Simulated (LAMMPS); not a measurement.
Surface tension of liquid Cu over temperature.

Model: classical MD, pair style eam, the elements' _smf7.eam files (smf7) (LAMMPS).

```csv
T (K),surface tension,excess energy
1360,0.77 ± 0.02 N/m,1.0 J/m²
1560,0.73 ± 0.02 N/m,1.0 J/m²
1830,0.70 ± 0.01 N/m,1.0 J/m²
```

Uncertainties are statistical and leave out the potential's own error.
